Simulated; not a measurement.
**Cu3Au: response to strain**

The parent structure is Cu3Au in the Cu3Au type structure (space group Pm-3m, No. 221; relaxed with 0.1 eV smearing).

```
CELL_PARAMETERS angstrom
      3.78082     0.00000     0.00000
      0.00000     3.78082     0.00000
      0.00000     0.00000     3.78082
ATOMIC_POSITIONS crystal
  Cu 0.00000 0.50000 0.50000
  Cu 0.50000 0.50000 0.00000
  Cu 0.50000 0.00000 0.50000
  Au 0.00000 0.00000 0.00000
```

Cartesian axes are those of the cell as printed.

Strains are applied to the cell and any free atomic positions relax; under biaxial strain the out-of-plane vector relaxes too.

The values are results of PBE, scalar-relativistic without spin-orbit coupling, not measurements.

Candidates:
(a) isotropic strain +2.41 %
(b) isotropic strain +0.71 %
(c) isotropic strain +0.98 %
(d) biaxial strain −0.22 %, plane normal [001], relaxed out of plane

Notes on the quantities. energy relative to the base: free energy F.

Order them by energy relative to the base, lowest first.

(d) biaxial strain −0.22 %, plane normal [001], relaxed out of plane (+0.1 meV/atom), (b) isotropic strain +0.71 % (+2.6 meV/atom), (c) isotropic strain +0.98 % (+4.9 meV/atom), (a) isotropic strain +2.41 % (+28 meV/atom)

No phonon test of stability was made. The final runs are not spin-polarised.
